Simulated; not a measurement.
Consider Ti vacancy in TiO2 (Pbca), charge state -4. The step: one Ti atom jumps into the vacancy from a nearby Ti site; the atom moves 3.52 Å along (-0.49, 0.24, -0.18) of the unit cell; the moving atom starts with neighbours O at 1.78, O at 1.89, O at 1.95, O at 2.02, O at 2.08, O at 2.11 Å and ends with O at 1.80, O at 1.89, O at 1.95, O at 2.05, O at 2.07, O at 2.08 Å. DFT values are from the program (plane-wave PAW, 420 eV unless said) in a cell of 96 host sites, spin-restricted, static, with no finite-size correction. The charge state is imposed; whether it is stable for some Fermi level was not computed. Forms of the defect that were not tried may lie lower. For the PBE band: the saddle point's order was not checked.

```json
[
 {"Level": "PBE, the Γ point alone, band relaxed", "Forward barrier (eV)": "2.64", "Cost of the band or of the saddle's single point": "very roughly 70 core-minutes"},
 {"Level": "PBE, a 2×2×2 k-point mesh shifted by half a step, same geometries", "Forward barrier (eV)": "2.64", "Cost of the band or of the saddle's single point": "roughly 6 core-minutes"}
]
```

The program is a code for electronic structure.
